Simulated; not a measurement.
Start from ZrS2 in the CdI2 type structure (space group P-3m1, No. 164; layered, stacked along the Cartesian z axis).

```xyz
3
Lattice="3.6348 0.0000 0.0000 -1.8174 3.1478 0.0000 0.0000 0.0000 5.7197" Properties=species:S:1:pos:R:3 pbc="T T T"
Zr     0.0000     0.0000     0.0000
S      0.0000     2.0986     1.4604
S      1.8174     1.0493     4.2592
```

Calculations: DFT with PBE-D3(BJ), PAW potentials and a 420 eV plane-wave cutoff, without spin-orbit coupling.

Before the change:

```
Property           Result
---------------  --------
Band gap          0.66 eV
Volume per atom  21.81 Å³
```

Modification: the layers are restacked (two layers a cell, second turned by 180° and shifted by a/√3 one way, start P6_3mc; a/√3 is a third of the long diagonal of a hexagonal layer's cell, and shifts in brackets are in units of the in-plane vectors) and relaxed.

Starting cell:

```
CELL_PARAMETERS angstrom
     -1.81741    -3.14785     0.00000
     -1.81741     3.14785     0.00000
      0.00000     0.00000   -11.43931
ATOMIC_POSITIONS crystal
  S  0.66667 0.33333 0.00000
  Zr 0.00000 0.00000 0.87233
  S  0.33333 0.66667 0.74466
  S  0.66667 0.33333 0.50000
  Zr 0.33333 0.66667 0.37233
  S  0.00000 0.00000 0.24466
```

Question: Predict the new band gap.

Answer: The band gap goes up by 0.15 eV to 0.81 eV.

Question: Predict the new volume per atom.

Answer: The volume per atom rises by 0.343 Å³ to 22.16 Å³.

Question: How does this affect the gap character?

Answer: The gap character (in this cell's own zone, which can be folded) amounts to indirect, from a point on the Γ–K line close to Γ (Γ itself lies only about 1 meV lower) to M.

No phonon test of stability was made. k-point labels follow each cell's own Brillouin zone.
